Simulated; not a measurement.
# A computed series for TlBr: response to strain

The reference is TlBr in the CsCl type structure (space group Pm-3m, No. 221; a = 3.8395 Å). Axes: x, y, z lie along the cube axes.

Strains are applied to the cell and any free atomic positions relax.

Calculations: LDA, PAW, 420 eV (no SOC).

| change | hole mass | volume per atom | band gap |
|---|---|---|---|
| base | 0.16 mₑ along k, 0.39 mₑ across (at X) | 28.30 Å³ | 1.37 eV |
| tensor shear ε_xy = +0.29 % | 0.16 mₑ along k, 0.39 mₑ across (at X) | 28.30 Å³ | 1.36 eV |
| tensor shear ε_xy = +1.43 % | 0.15 mₑ along x, 0.41 mₑ along y, 0.39 mₑ along z (at X) | 28.30 Å³ | 1.35 eV |
| tensor shear ε_xy = +1.71 % | 0.15 mₑ along x, 0.42 mₑ along y, 0.39 mₑ along z (at X) | 28.29 Å³ | 1.35 eV |
| tensor shear ε_xy = +2.00 % | – | 28.29 Å³ | 1.34 eV |
| tensor shear ε_xy = +0.57 % | 0.15 mₑ along k, 0.39 mₑ across (at X) | 28.30 Å³ | 1.36 eV |
| tensor shear ε_xy = +1.14 % | 0.15 mₑ along k, 0.40 mₑ across (at X) | 28.30 Å³ | 1.36 eV |
| tensor shear ε_xy = +0.86 % | 0.15 mₑ along k, 0.39 mₑ across (at X) | 28.30 Å³ | 1.36 eV |

Spin-orbit coupling, missing from the scalar runs, can matter with Tl. Masses are band curvatures over ±0.01 Å⁻¹ around the edge. Along k means along the line from Γ to the band edge. No phonon test of stability was made.
